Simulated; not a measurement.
Consider a 32-atom cell of (Al,Ga)As started in the zinc blende structure, site fractions Al 0.500, Ga 0.500, short-range order -0.33 among the nearest mixed sites (0 is random, a negative value favours unlike neighbours), space group P-4m2 at the end, an ordered arrangement that its symmetry holds. Its start:

```yaml
crystal:
  lattice:
    - [-5.74021, 5.74004, 5.74021]
    - [5.74021, -5.74004, 5.74021]
    - [5.74021, 5.74004, -5.74021]
  atoms:
    - { symbol: Al, position: [0.00000, 0.25000, 0.75000] }
    - { symbol: Ga, position: [0.00000, 0.50000, 0.50000] }
    - { symbol: Al, position: [0.00000, 0.75000, 0.25000] }
    - { symbol: Ga, position: [0.25000, 0.00000, 0.75000] }
    - { symbol: Ga, position: [0.00000, 0.00000, 0.00000] }
    - { symbol: Al, position: [0.25000, 0.25000, 0.50000] }
    - { symbol: Ga, position: [0.25000, 0.50000, 0.25000] }
    - { symbol: Al, position: [0.50000, 0.75000, 0.75000] }
    - { symbol: Al, position: [0.25000, 0.75000, 0.00000] }
    - { symbol: Ga, position: [0.50000, 0.00000, 0.50000] }
    - { symbol: Al, position: [0.50000, 0.25000, 0.25000] }
    - { symbol: Ga, position: [0.75000, 0.50000, 0.75000] }
    - { symbol: Ga, position: [0.50000, 0.50000, 0.00000] }
    - { symbol: Al, position: [0.75000, 0.75000, 0.50000] }
    - { symbol: Ga, position: [0.75000, 0.00000, 0.25000] }
    - { symbol: Al, position: [0.75000, 0.25000, 0.00000] }
    - { symbol: As, position: [0.24946, 0.50000, 0.99946] }
    - { symbol: As, position: [0.25054, 0.75000, 0.75054] }
    - { symbol: As, position: [0.24946, 0.00000, 0.49946] }
    - { symbol: As, position: [0.50054, 0.25000, 0.00054] }
    - { symbol: As, position: [0.25054, 0.25000, 0.25054] }
    - { symbol: As, position: [0.49946, 0.50000, 0.74946] }
    - { symbol: As, position: [0.50054, 0.75000, 0.50054] }
    - { symbol: As, position: [0.74946, 0.00000, 0.99946] }
    - { symbol: As, position: [0.49946, 0.00000, 0.24946] }
    - { symbol: As, position: [0.75054, 0.25000, 0.75054] }
    - { symbol: As, position: [0.74946, 0.50000, 0.49946] }
    - { symbol: As, position: [0.00054, 0.75000, 0.00054] }
    - { symbol: As, position: [0.75054, 0.75000, 0.25054] }
    - { symbol: As, position: [0.99946, 0.00000, 0.74946] }
    - { symbol: As, position: [0.00054, 0.25000, 0.50054] }
    - { symbol: As, position: [0.99946, 0.50000, 0.24946] }
```

The mixing enthalpy is taken against the end members in the zinc blende type, relaxed in the same cell and mesh.

These are PBE (plane waves to 420 eV, PAW) values and carry that method's errors. No spin–orbit coupling; PBE gaps are too small against experiment. Its k-point mesh 3×3×3, Fermi–Dirac width 0.01 eV.

| end member | weight | volume per atom (Å³) | PBE gap (eV) |
|---|---|---|---|
| AlAs | 0.500 | 23.52 | 1.51 |
| GaAs | 0.500 | 23.70 | 0.16 |

Problem. Predict the alloy's volume, bond lengths, mixing enthalpy and gap.

Solution. volume per atom: 23.60 Å³
Al–As bonds (within 1.22 times the sum of covalent radii): 2.479 Å on average, from 2.479 to 2.479 (32)
As–Ga bonds (within 1.22 times the sum of covalent radii): 2.490 Å on average, from 2.490 to 2.490 (32)
mixing enthalpy per site of the mixed sublattice: 7 meV
departure of the mean lattice parameter from Vegard's line: under 0.15 %, inside the noise of the relaxations
PBE gap over the mesh and listed points off it: 0.86 eV
